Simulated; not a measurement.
A 60-atom cell of Sb on the Se site in Sb2Se3 (Pnma), charge 0, off equilibrium (a step of a relaxation). Method: PBE-D3(BJ), PAW (plane waves to 420 eV). 2×2×2 shifted k-points, spin-polarised from a moment of 1 μB. The relaxation began from the geometry relaxed at the charge before, with small random moves.

```
60
Lattice="11.668 0.000 0.000 0.000 11.969 0.000 0.000 0.000 11.359" Properties=species:S:1:pos:R:3 pbc="T T T"
Sb     0.190     0.999     3.728
Sb     1.764     3.008     0.548
Sb     4.067     0.999     6.141
Sb     5.606     2.994     9.414
Sb     6.095     0.995     1.922
Sb     7.572     2.997     5.221
Sb     9.982     0.973    10.822
Sb    11.364     2.987     7.567
Sb     1.029     1.022     9.641
Se     1.465     3.015     5.086
Se     2.546     1.004     2.335
Se     3.280     2.972     7.959
Se     4.407     0.979    10.803
Se     5.159     2.992     4.170
Se     6.468     1.000     7.199
Se     7.363     3.014     0.604
Se     8.361     1.000     3.432
Se     9.116     3.032     9.077
Se    10.103     1.004     6.251
Se    11.027     2.983     1.491
Sb     0.167     4.998     3.748
Sb     1.730     6.982     0.419
Sb     4.088     5.012     6.125
Sb     5.612     6.980     9.434
Sb     6.059     4.979     1.904
Sb     7.593     6.983     5.233
Sb     9.913     4.987    10.889
Sb    11.484     6.988     7.623
Se     0.665     4.953     9.889
Se     1.515     6.982     5.054
Se     2.511     5.049     2.298
Se     3.324     6.986     7.935
Se     4.325     4.988    10.768
Se     5.147     6.981     4.208
Se     6.489     4.988     7.197
Se     7.346     6.979     0.601
Se     8.338     5.001     3.436
Se     9.181     6.989     9.107
Se    10.153     5.055     6.268
Se    10.980     6.987     1.481
Sb     0.176     8.970     3.748
Sb     1.778    10.966     0.597
Sb     4.083     8.952     6.124
Sb     5.606    10.974     9.416
Sb     6.060     8.986     1.901
Sb     7.571    10.969     5.209
Sb     9.907     8.991    10.890
Sb    11.412    10.968     7.530
Se     0.694     9.048     9.836
Se     1.464    10.955     5.085
Se     2.510     8.926     2.299
Se     3.315    10.934     7.936
Se     4.321     8.975    10.761
Se     5.157    10.975     4.178
Se     6.486     8.984     7.198
Se     7.365    10.950     0.607
Se     8.336     8.973     3.434
Se     9.160    10.949     9.079
Se    10.147     8.911     6.266
Se    11.009    10.986     1.489
```

### Question
Which atoms (counted from 1) feel the largest forces, and how much energy is released by the end of this relaxation?

### Answer

| atom | Fx | Fy | Fz | size (eV/Å) |
|---|---|---|---|---|
| Sb42 | 0.24 | 0.13 | -0.34 | 0.43 |
| Sb2 | 0.33 | -0.11 | -0.18 | 0.39 |
| Se20 | -0.25 | -0.04 | 0.22 | 0.34 |
Relaxation lowers the energy by 0.095 eV.
